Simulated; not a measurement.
Adsorption energy and surface dipole of Cl on the 1x1 (100) surface of rock-salt ZrC (cut with top plane C + Zr), one in a 2x2 cell, started at the site 'bridge C-Zr (span 2.4 Å)', worked from the runs' numbers; total energies count from the potentials' own zero.

Host crystal: rock-salt ZrC, a metal or without a clear band gap (PBE).

These are RPBE, at the PBE geometry (plane waves to 420 eV, PAW) values and carry that method's errors.

Model: 33-atom slab, 7.0 Å thick at the start under the adsorbate (thin: gaps and levels are the slab's own), 4x4x1 mesh, Fermi-Dirac 0.1 eV, dipole correction, single point; on the structure that PBE left under its start's symmetry; no spin, no spin-orbit, no U, no dispersion correction. At the end it is bonded to Zr. In PBE it is, or lies within 0.03 eV of, the lowest of the starts that converged; the order may differ at this level.

| quantity | value |
|---|---|
| slab with the adsorbate | -72189.748 eV |
| clean slab, same cell and mesh | -71105.023 eV |
| reference, ½ Cl2(g) | -1083.309 eV |
| area of the cell | 44.35 Å² |
| change of the step from the bottom to the top vacuum level | 1.920 eV |

Problem. What is the adsorption energy against this reference?

Solution. E(slab + adsorbate) − E(slab) − E(reference) = -1.42 eV, so in this state the adsorbate is more stable than in the reference, at a coverage of 2.25 a nm².

Problem. What dipole does adsorption add to the slab along the outward normal (Helmholtz relation, ε₀ = 0.005526 e/(V·Å))?

Solution. p = −ε₀·A·ΔV = -0.471 e·Å = -2.26 D; its negative end points to the vacuum, which raises the vacuum level.
